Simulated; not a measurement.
The reference is CdS in the zinc blende structure (space group F-43m, No. 216; a = 5.927 Å). Axes: x, y, z lie along the cube axes.

Calculations: unnamed code, PBE, PAW, cutoff 420 eV, scalar-relativistic without spin-orbit coupling.

Base values:

The shortest interatomic distance is 2.566 Å. The band gap comes out as 1.04 eV.

Modification: the cell is compressed by 2.00 % along z with no lateral relaxation, atoms relaxed at fixed cell.

Task: What does the calculation give for the stress, shortest interatomic distance and band gap after the change?

Result: The stress (xx, yy, zz, yz, xz, xy; compression positive) comes out as (1.00, 1.00, 1.36, 0.00, 0.00, 0.00) GPa; the shortest interatomic distance decreases by 0.017 Å (2.566 Å → 2.549 Å); the band gap hardly moves (1.04 eV against 1.05 eV).

The cells carry an imposed strain or load. No phonon test of stability was made.
